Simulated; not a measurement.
zinc blende InAs, (001) cell, strained to InP -1.0% (held in plane at the lattice of InP strained by -1 %): strain -4.62 and -4.62 % in plane, +4.73 % along the normal after relaxing.

```
CELL_PARAMETERS angstrom
      4.17260     0.00000     0.00000
      0.00000     4.17260     0.00000
      0.00000     0.00000     6.47993
ATOMIC_POSITIONS crystal
  In 0.00000 0.00000 0.00000
  As 0.50000 0.00000 0.25000
  In 0.50000 0.50000 0.50000
  As 0.00000 0.50000 0.75000
```

Methods: PBE (plane waves to 420 eV, PAW); r2SCAN (plane waves to 500 eV, PAW); PBE with spin-orbit coupling (plane waves to 420 eV, PAW); HSE06 (plane waves to 420 eV, PAW); HSE06 with spin-orbit coupling (plane waves to 420 eV, PAW). Geometries and values that name no level are of the first. Values not marked SOC have no spin–orbit coupling; PBE gaps are too small against experiment. Its k-point mesh 8×8×5, Fermi–Dirac width 0.01 eV. HSE06 ran on meshes of its own (5×5×3, 4×4×3); its edges and gaps are taken over the mesh and over extra points off it, mostly where PBE has its edges.

All levels ran on one geometry.

| level | mesh | gap (eV) | valence edge over the mean potential (eV) | conduction edge (eV) |
|---|---|---|---|---|
| PBE | 8×8×5 | under 0.05 | – | – |
| r2SCAN | 8×8×5 | under 0.05 | – | – |
| HSE06 | 5×5×3 | (withheld) | (withheld) | (withheld) |
| PBE+SOC | 8×8×5 | under 0.05 | – | – |
| HSE06+SOC | 4×4×3 | (withheld) | – | – |

Problem. Some entries are withheld; supply them.

Solution. 
- HSE06, gap (eV): 0.18
- HSE06, valence edge over the mean potential (eV): 1.87
- HSE06, conduction edge (eV): 2.05
- HSE06+SOC, gap (eV): 0.08
